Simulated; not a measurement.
Take InP in the zinc blende structure (space group F-43m, No. 216; a = 5.827 Å) as the base.

Calculations: LDA/PAW, no SOC.

Strains are applied to the cell and any free atomic positions relax.

One change was made to it. Results:

| quantity | base | after |
|---|---|---|
| pressure | 0.0 kbar | -44.3 kbar |
| energy relative to the base (free energy F) | 0 meV/atom | +28 meV/atom |
| valley order (the lowest conduction-band minima on the path, energy above the VBM, named in the base's zone) | Γ 0.58 eV; L along ⟨111⟩ 1.35 eV; X along ⟨100⟩ 1.57 eV | Γ 0.18 eV; L along ⟨111⟩ 1.17 eV; X along ⟨100⟩ 1.69 eV |

### Question
Which of these changes matches the shifts?
(A) isotropic strain −0.50 %
(B) isotropic strain +1.50 %
(C) isotropic strain −1.50 %
(D) isotropic strain +2.50 %

### Answer
D, isotropic strain +2.50 %. For comparison, the valley order in the other runs: isotropic strain −0.50 % gives Γ 0.66 eV; L along ⟨111⟩ 1.39 eV; X along ⟨100⟩ 1.55 eV; isotropic strain −1.50 % gives Γ 0.82 eV; L along ⟨111⟩ 1.46 eV; X along ⟨100⟩ 1.49 eV; isotropic strain +1.50 % gives Γ 0.33 eV; L along ⟨111⟩ 1.24 eV; X along ⟨100⟩ 1.64 eV.

Semilocal Kohn–Sham gaps tend to fall short of experiment. No phonon test of stability was made. A zero or small gap of InP under isotropic strain +2.50 % can be the functional's error rather than a property of the material.
